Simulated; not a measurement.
# CaSi2 (0 0 1) on silicon (1 1 1) (film strained to the substrate, faces as cut)

A periodic stack without vacuum, CaSi2 (0 0 1) on silicon (1 1 1) (film strained to the substrate, faces as cut): substrate slab Si10, film Ca6Si12, surface cells [[0, -1], [1, -1]] and [[0, 1], [-1, 0]], film strained by -0.3 and -0.3 %, faces Si/Si and Si/Si as cut (like faces can put a slab off its formula).

The start was prepared with a machine-learned potential, and the result is one local minimum, with the in-plane cell held and forces under 0.04 eV/Å; the film can end far from its bulk form.

Levels used, each named beside its values: PBE (plane waves to 420 eV, PAW); r2SCAN (plane waves to 500 eV, PAW). Geometries and values that name no level are of the first. No spin–orbit coupling; the runs are not spin-polarised; PBE gaps are too small against experiment. Its k-point mesh 9×9×1, Fermi–Dirac width 0.05 eV.

- interface area: 13.0 Å²
- period: 46.71 Å
- gaps between the outermost planes at the two interfaces: 1.32 and 2.32 Å
- Si–Si contacts across the interfaces within 1.22 times the sum of covalent radii: 4, mean 2.39 Å
- Ca–Si contacts across the interfaces within 1.22 times the sum of covalent radii: 1, mean 3.30 Å
- hole barrier (PBE, at the middle of a substrate layer that carries a field): 0.48 eV
- electron barrier (PBE, at the middle of a substrate layer that carries a field): 0.13 eV
- hole barrier (r2SCAN on the PBE geometry, at the middle of a substrate layer that carries a field): 0.58 eV
- electron barrier (r2SCAN on the PBE geometry, at the middle of a substrate layer that carries a field): 0.21 eV
- slope of the mean potential energy in the substrate: -5.8 MV/cm × e

```
CELL_PARAMETERS angstrom
      3.86761     0.00020     0.04579
      1.93408     3.34957    -0.01441
     -0.89567     0.31689    46.70686
ATOMIC_POSITIONS crystal
  Si 0.25378 0.80897 0.04518
  Si 0.91953 0.47446 0.02802
  Si 0.59181 0.14563 0.11290
  Si 0.25758 0.81117 0.09598
  Si 0.93157 0.48209 0.18048
  Si 0.59733 0.14762 0.16362
  Si 0.25592 0.81879 0.24787
  Si 0.92261 0.48373 0.23124
  Si 0.66056 0.17252 0.31737
  Si 0.40624 0.80765 0.29696
  Ca 0.58111 0.13538 0.93393
  Ca 0.24137 0.79496 0.82081
  Si 0.91677 0.47132 0.97827
  Si 0.90593 0.45846 0.77729
  Si 0.24496 0.79938 0.88741
  Si 0.57712 0.13141 0.86655
  Ca 0.89051 0.44188 0.49971
  Ca 0.55137 0.10600 0.38671
  Si 0.22622 0.77732 0.54301
  Si 0.19953 0.74594 0.34571
  Si 0.55423 0.10614 0.45374
  Si 0.88662 0.43862 0.43313
  Ca 0.23613 0.78763 0.71642
  Ca 0.89637 0.44753 0.60381
  Si 0.57166 0.12396 0.75975
  Si 0.56053 0.11165 0.56058
  Si 0.90030 0.45133 0.67050
  Si 0.23240 0.78345 0.64981
```
